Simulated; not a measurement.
# A computed series for BaAg2GeS4: response to strain

Base system: BaAg2GeS4 (space group I-42m, No. 121; a = 6.7264 Å, c = 8.0504 Å). Axes: x, y, z lie along a, b, c of the conventional cell.

Strains are applied to the cell and any free atomic positions relax.

Calculations: PBEsol (PAW; 420 eV plane waves; no spin-orbit coupling).

Notes on the quantities. energy relative to the base: free energy F.

```tsv
case	energy relative to the base	largest internal atomic displacement	smallest direct gap	shortest interatomic distance
base	0 meV/atom	–	0.94 eV	2.224 Å
tensor shear ε_xz = +1.60 %	+1.3 meV/atom	0.037 Å	0.95 eV	2.220 Å
tensor shear ε_xz = +0.80 %	?	?	0.95 eV	?
tensor shear ε_xz = +2.00 %	+2.0 meV/atom	0.050 Å	0.95 eV	2.219 Å
tensor shear ε_xz = +1.20 %	+0.7 meV/atom	0.028 Å	0.95 eV	2.221 Å
tensor shear ε_xz = +0.40 %	+0.1 meV/atom	–	0.94 eV	2.223 Å
```

Problem. Complete the table.

Solution. 
- tensor shear ε_xz = +0.80 %, energy relative to the base: +0.3 meV/atom
- tensor shear ε_xz = +0.80 %, largest internal atomic displacement: 0.019 Å
- tensor shear ε_xz = +0.80 %, shortest interatomic distance: 2.222 Å

Whether these cells are dynamically stable was not tested.
